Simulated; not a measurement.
Here is the system:

```xyz
5
Lattice="4.0422 0.0000 0.0000 -2.0211 3.5007 0.0000 0.0000 0.0000 6.8360" Properties=species:S:1:pos:R:3 pbc="T T T"
Ca     0.0000     0.0000     0.0000
Zn     0.0000     2.3338     4.3328
Zn     2.0211     1.1669     2.5032
P      2.0211     1.1669     5.0456
P      0.0000     2.3338     1.7904
```

These are PBE, rigid bands (plane waves, PAW, scalar-relativistic) values and carry that method's errors. Condition of this run: functional PBE, cell relaxed with it. How the cell was made: cell and atoms relaxed with PBE.

Task: Predict the hole conductivity mass (n e² τ/σ) at 300 K, by direction if it differs.

Result: 0.33 (x), 0.33 (y), 0.61 (z) mₑ.

Task: Predict the electron conductivity mass (n e² τ/σ) at 300 K, by direction if it differs.

Result: 0.25 (x), 0.25 (y), 1.30 (z) mₑ.

Task: And the band gap?

Result: 0.87 eV at this level; semilocal functionals usually fall short of the measured gap.

Rigid bands, one relaxation time for all states, no polarons. Spin-orbit coupling is left out; where it splits the top of the valence band it changes the hole mass and lowers the gap by part of the splitting.

Formula and space group known from diffraction (Crystallography Open Database), not checked to be the room-temperature form: CaZn2P2 (P-3m1).
